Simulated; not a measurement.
**BeSe, response to strain**

The reference is BeSe in the zinc blende structure (space group F-43m, No. 216; a = 5.129 Å). Axes: x, y, z lie along the cube axes.

Strains are applied to the cell and any free atomic positions relax.

The values are results of PBEsol, PAW, 420 eV (spin-orbit coupling left out), not measurements.

Candidates:
(a) tensor shear ε_xy = +1.43 %
(b) tensor shear ε_xy = +1.14 %
(c) tensor shear ε_xy = +0.86 %
(d) tensor shear ε_xy = +0.57 %

Base values:

The band gap is 2.47 eV.

### Question
Order them by band gap, highest first.

### Answer
(d) tensor shear ε_xy = +0.57 % (2.42 eV), (c) tensor shear ε_xy = +0.86 % (2.39 eV), (b) tensor shear ε_xy = +1.14 % (2.35 eV), (a) tensor shear ε_xy = +1.43 % (2.32 eV)

No phonon test of stability was made.
